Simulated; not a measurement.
# Mg interstitial in spinel MgAl2O4

Computed with PBE, PAW (plane waves to 420 eV). A 1×1×1 supercell of 56 sites was used; the energies come from a 2×2×2 Γ-centred sampling of its zone. Site at the start: void with 2O nearest. Energies of charged states are corrected for periodic images (point charge plus alignment at distant sites). Dielectric constants: PBE linear response of the host. These values are not converged in cell size to better than tenths of an eV.  Spin–orbit coupling is left out. Each state is the lowest found from its start.

The name describes the start; the neighbours show where the added atom ended.

```json
[
 {"charge": "+2", "moment (μB)": "not spin-polarised", "point group": "near D3d", "largest move off a lattice site (Å)": "0.43", "neighbours of the added atom at the end (Å)": "O 2.05, O 2.05, O 2.05, O 2.06, O 2.06, O 2.06", "image correction with alignment (eV)": "1.70"},
 {"charge": "+1*", "moment (μB)": "quenched", "point group": "near D3d", "largest move off a lattice site (Å)": "0.44", "neighbours of the added atom at the end (Å)": "O 2.06, O 2.06, O 2.06, O 2.06, O 2.07, O 2.07", "image correction with alignment (eV)": "–"},
 {"charge": "0*", "moment (μB)": "not spin-polarised", "point group": "near D3d", "largest move off a lattice site (Å)": "0.45", "neighbours of the added atom at the end (Å)": "O 2.05, O 2.06, O 2.06, O 2.06, O 2.06, O 2.06", "image correction with alignment (eV)": "–"}
]
```

* At this level the carrier isn't localised at the defect: at charge +1 electrons occupy the conduction band; at charge 0 electrons occupy the conduction band. Such a state is shallow or no state of the defect, and this cell gives it no level.

Point groups are those of the whole cell at tolerances of 0.03 and 0.1 Å ("near" where only the looser one holds); none is given for unsettled states.

Starting moments that weren't kept: charge +1 began with 1 μB and ended with 0.0.

Flagged in the runs: a doubtful potential alignment, a host whose relaxation on this sampling wasn't shown to rest, a strain field that reaches the edge of the cell.
